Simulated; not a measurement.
Surface: beta-cristobalite SiO2(111) with single silanols, 2x2 cell, lowest Si atoms H-capped and held; cell 10.3 x 10.3 Å at 60°; in-plane lattice constant set by hand; about 7 Å thick over the host's atoms, 24 atoms held. Computed with PBE-D3(BJ) (plane waves to 420 eV, PAW). k mesh 1 x 1 x 1. The slab states were run without spin polarisation. Results hold for this slab, coverage and mesh. No zero-point or entropy terms are included. Each state was relaxed from one prepared geometry.

End state of this step: B2H6 exchanges a ligand with a surface O-H group and H2 forms. Atoms near the product:

```
atom   x (Å)   y (Å)   z (Å)
-----  -----  ------  ------
Si(4)  2.255   4.544   7.653
Si(8)  5.130   0.068   7.633
O(21)  4.033   1.148   7.090
O(29)  5.941   5.220   7.497
O(34)  6.616   0.724   7.507
O(50)  7.670   4.131   9.178
H(51)  4.777   3.058  10.008
O(52)  2.568   4.269   9.236
H(53)  2.067   3.568   9.676
O(54)  4.948  -0.248   9.225
H(55)  4.095  -0.624   9.502
B(a0)  7.802   4.791  10.370
B(a1)  7.828   6.572  10.490
H(a2)  6.831   5.773  10.584
H(a3)  8.809   5.753  10.365
H(a4)  5.158   2.429  10.163
H(a5)  7.915   4.167  11.386
H(a6)  7.712   7.213   9.481
H(a7)  7.962   7.086  11.561
```

Problem. What energy does it take to move H2 into the gas, one a cell, with the surface relaxed behind it, and what are its closest contacts before it leaves?

Solution. 0.09 eV. Its closest contacts to the rest of the cell: H(51)...O(52) 2.63 Å, H(51)...H(53) 2.78 Å, H(a4)...O(54) 2.84 Å.

The cristobalite slab is an idealised model of a hydroxylated silica surface, not a relaxed bulk phase.
